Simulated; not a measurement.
## How far a parabola holds: energy against volume of cubic perovskite RbZnF3

We consider cubic perovskite RbZnF3, described by PBE (PAW). Run with plane-wave cutoff 520 eV, 8×8×8 k mesh, Fermi–Dirac smearing 0.01 eV, scalar-relativistic PAW data made under PBE. The cell has no free parameter but its volume, all volumes share cutoff and mesh, and the runs aren't spin-polarised. Energies are free energies at the run's smearing, counted from the lowest row; static lattice.

```csv
V (Å³/atom),E (meV/atom)
14.100,5.39
14.393,1.30
14.687,0.00
14.981,1.19
15.275,4.61
15.568,?
```

Question: Using a parabola, estimate the missing E at V = 15.568 from the other rows, showing the fit.

Answer: With u = V - 14.7, the rows have u = -0.6000, -0.3070, -0.0130, 0.2810, 0.5750. Least squares gives E = -0.010 - 0.203·u + 14.498·u². Residuals (row less fit): 0.059, -0.119, 0.005, 0.112, -0.057; standard error 0.129 (degrees of freedom: 2). The fitted curve has its minimum at V = 14.7, where E = -0.01. Its curvature is d²E/dV² = 2 × 14.498 meV/Å⁶, so B = V0·d²E/dV² × 0.1602 = 68.3 GPa. At the withheld row, u = 0.8680, so E = -0.010 - 0.203 × 0.8680 + 14.498 × 0.8680² = 10.737 meV/atom. The calculation gives 10.00 meV/atom, 0.737 meV/atom below the prediction (7.4 % of the range of E in the table). The row lies outside the fitted rows, so this is an extrapolation. From the scatter of the fitted rows alone, a prediction at this place has a standard error of 0.305 meV/atom, so the miss is 2.4 times that.

The residuals are curvature that a parabola lacks, not noise. A solid that stiffens under compression and softens on expansion lies above the parabola at the compressed end and under it at the expanded end, as this row does. A third-order Birch-Murnaghan fit to the whole scan has B0 = 67.9 GPa. Only scans are tabulated whose curvature falls smoothly with volume, and where the parabola meets the shown rows within 5 % of their range and misses the end by 0.1 meV or more.

Note: the relaxation could not lower the start's symmetry, so the cell can be a saddle point above a distorted one.

The program is a quantum-chemistry and plane-wave code.
